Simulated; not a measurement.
Thickness series in PbI2

The reference is PbI2 in the CdI2 type structure (space group P-3m1, No. 164; a = 4.560 Å, c = 7.054 Å).

Free-standing slabs (3 atom(s) a layer) normal to the stacking axis with 15 Å of vacuum; in-plane cell relaxed.

Method: r2SCAN+rVV10, PAW, cutoff 500 eV, no SOC.

Notes on the quantities. excess energy per area of both faces: slab less bulk energy over the cell's area: twice a surface energy; electron mass: in plane.

| variant | excess energy per area of both faces | band gap | in-plane lattice parameter a | electron mass | gap character |
|---|---|---|---|---|---|
| base | – | 2.58 eV | 4.560 Å | – | – |
| 1 layer | 0.18 J/m² | 2.95 eV | 4.559 Å | 0.27 mₑ (at Γ) | indirect, K–Γ (67 % along) → Γ |
| 2 layers | 0.19 J/m² | 2.82 eV | 4.560 Å | 0.26 mₑ (at Γ) | indirect, K–Γ (83 % along) → Γ |
| 4 layers | 0.19 J/m² | (withheld) | 4.560 Å | (withheld) | (withheld) |

### Question
What belongs in the blanks?

### Answer

- 4 layers, band gap: 2.67 eV
- 4 layers, electron mass: 0.25 mₑ (at Γ)
- 4 layers, gap character: direct at Γ

Slab and bulk share the same in-plane k-mesh (8×8). Spin-orbit coupling, missing from the scalar runs, can matter with I and Pb. Effective masses come from finite differences of ±0.01 Å⁻¹. Whether these cells are dynamically stable was not tested.
